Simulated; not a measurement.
Fluorite PbF₂ (high-temperature phase), treated with PBE0-D3(BJ) (plane waves, PAW).

Numerical settings: plane-wave cutoff 460 eV, 8×8×8 k mesh, Fermi–Dirac smearing 0.01 eV, scalar-relativistic PAW data made under PBE.

Results at a series of volumes:

| V (Å³/atom) | E − E_lowest (meV/atom) |
|---|---|
| 16.332 | 11.26 |
| 16.762 | 2.68 |
| 17.191 | 0.00 |
| 17.621 | 2.43 |
| 18.051 | 9.29 |

**Question.** Fit the third-order Birch–Murnaghan equation and give B0 and B′.

**Answer.** V0 = 17.191 Å³/atom, B0 = 76.1 GPa, B′ = 4.7 (fit to the energies at full precision).

Measured, for comparison: bulk modulus 64 GPa, equilibrium volume per atom 17.46 Å³/atom (temperature not stated, not corrected to a static lattice; as tabulated in Cadelano and Cappellini (2011), arXiv:1107.5962). Computed (rounded) less measured: bulk modulus +19 %, equilibrium volume per atom -1.5 %. A static lattice is as a rule a little smaller and stiffer than an uncorrected measurement, so a correction would narrow both differences here.

Spin–orbit coupling is not included; it can shift volumes and moduli of such heavy elements.

Static lattice: no zero-point or thermal effects.
